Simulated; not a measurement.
**PbTiO3, pressure series**

The reference is PbTiO3 in the cubic perovskite structure (space group Pm-3m, No. 221).

```cif
data_O3PbTi
_chemical_formula_sum 'Pb1 Ti1 O3'
_space_group_name_H-M_alt 'Pm-3m'
_space_group_IT_number 221
_space_group_name_Hall '-P 4 2 3'
_cell_length_a 3.91951
_cell_length_b 3.91951
_cell_length_c 3.91951
_cell_angle_alpha 90.000
_cell_angle_beta 90.000
_cell_angle_gamma 90.000
loop_
_atom_site_label
_atom_site_type_symbol
_atom_site_symmetry_multiplicity
_atom_site_Wyckoff_symbol
_atom_site_fract_x
_atom_site_fract_y
_atom_site_fract_z
_atom_site_occupancy
Pb1 Pb 1 a 0.00000 0.00000 0.00000 1
Ti1 Ti 1 b 0.50000 0.50000 0.50000 1
O1 O 3 c 0.00000 0.50000 0.50000 1
```

Cell and atoms are relaxed at each pressure.

Level of theory: PBEsol, no SOC, earlier PAW set.

Candidates:
(a) pressure 30 GPa
(b) pressure 9 GPa
(c) pressure 15 GPa
(d) pressure 0.9 GPa
(e) pressure 4.5 GPa

Base values:

| Property | Value |
|---|---|
| Band gap | 1.58 eV |

Task: Order them by band gap, lowest first.

Result: (a) pressure 30 GPa (1.33 eV), (c) pressure 15 GPa (1.46 eV), (b) pressure 9 GPa (1.51 eV), (e) pressure 4.5 GPa (1.54 eV), (d) pressure 0.9 GPa (1.57 eV)

Spin-orbit coupling, missing from the scalar runs, can matter with Pb. Load acts through the strain it causes; cell and atoms are relaxed under it. Stability against distortions was not tested. No other phases were tried under pressure. The final runs are not spin-polarised. Many cubic perovskites are stable only at high temperature; tilts and polar distortions were not tested. This is not the structure that PbTiO3 has at room temperature and ambient pressure.
